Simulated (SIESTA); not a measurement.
Worked example: self-consistent single point of Br (Cm, 4 atoms in the cell) in SIESTA.

Level of theory: GGA PBE, numerical atomic orbitals TZDP, PseudoDojo PBE standard norm-conserving potentials (rewritten from UPF to PSML) run with SIESTA.

The change in words: lattice scaled by 0.98; PAO.BasisSize: DZP → TZDP. Reference geometry:
```yaml
crystal:
  lattice:
    - [2.23328, -3.32499, 0.00000]
    - [2.23328, 3.32499, 0.00000]
    - [0.00000, 0.00000, 8.69384]
  atoms:
    - { symbol: Br, position: [0.86100, 0.86100, 0.89475] }
    - { symbol: Br, position: [0.63900, 0.63900, 0.38900] }
    - { symbol: Br, position: [0.36100, 0.36100, 0.61100] }
    - { symbol: Br, position: [0.13900, 0.13900, 0.11100] }
```

Reference input (self-consistent single point, DFT, GGA PBE, numerical atomic orbitals DZP, PseudoDojo PBE standard norm-conserving potentials (rewritten from UPF to PSML)): XC.functional = GGA; XC.authors = PBE; potentials = PseudoDojo PBE standard; PAO.BasisSize = DZP; PAO.EnergyShift = 0.01 Ry; MeshCutoff = 300 Ry; kgrid.MonkhorstPack = 3 3 1; OccupationFunction = FD; ElectronicTemperature = 20 meV; MaxSCFIterations = 150; SCF.Mixer.Method = Pulay; SCF.Mixer.Weight = 0.1. This run's input differs from it in these lines:

```diff
@@ -9,7 +9,7 @@
 %endblock ChemicalSpeciesLabel
-LatticeConstant              4.005388 Ang
+LatticeConstant              3.925280 Ang
 %block LatticeVectors
-     0.557568955   -0.830130564   -0.000000000
-     0.557568955    0.830130564    0.000000000
-     0.000000000    0.000000000    2.170536288
+     0.557568887   -0.830130589   -0.000000000
+     0.557568887    0.830130589    0.000000000
+     0.000000000    0.000000000    2.170536369
 %endblock LatticeVectors
@@ -17,6 +17,6 @@
 %block AtomicCoordinatesAndAtomicSpecies
-     7.267335178   -0.000000000   14.699843216  1
-     5.393527501   -0.000000000    6.390871886  1
-     3.047047618   -0.000000000   10.038104685  1
-     1.173239942    0.000000000    1.823616399  1
+     7.121987172   -0.000000000   14.405846014  1
+     5.285655985    0.000000000    6.263054301  1
+     2.986106120    0.000000000    9.837342360  1
+     1.149774933   -0.000000000    1.787144029  1
 %endblock AtomicCoordinatesAndAtomicSpecies
@@ -25,3 +25,3 @@
 XC.authors                   PBE
-PAO.BasisSize                DZP
+PAO.BasisSize                TZDP
 PAO.EnergyShift              0.01 Ry
```

Output (repeated stretches shortened):

```
reinit: Reading from file input.fdf

reinit: System Name: Br
reinit: System Label: br

Stopping Program from Node:    0
Stopping Program from Node:    0
```

The program stopped before any SCF iteration, while it was generating the TZDP basis. For the second polarization orbital of Br 4p it reported "Split-norm parameter is too small, (degenerate 2nd zeta): 0.150000". The basis size set this off, not the scaled lattice: the orbitals are built for the isolated atom. The run gives no energy or forces.

The starting cell has typed, rounded lattice constants, without a prior relaxation at this level. Its lattice was rescaled by up to half a per cent. One atom was moved a little off its site on purpose. For this run, on top of that: lattice scaled by 0.98.
